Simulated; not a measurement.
No gap correction and no spin-orbit coupling; mid-gap values are interpolated between computed energies.

A. BeO (P6_3mc, wurtzite, 4 atoms a cell, 6.9 Å³ an atom), along the normal of (001)
B. LiI (Fm-3m, rock salt, 2 atoms a cell, 26.6 Å³ an atom), along the normal of (111)
C. LaAlO3 (R-3c, 10 atoms a cell, 10.9 Å³ an atom), along the normal of (101)

Put the candidates in order of mid-gap decay constant of the slowest evanescent state, highest first, for r2SCAN.

A (0.49 1/Å), C (0.39 1/Å), B (0.29 1/Å)
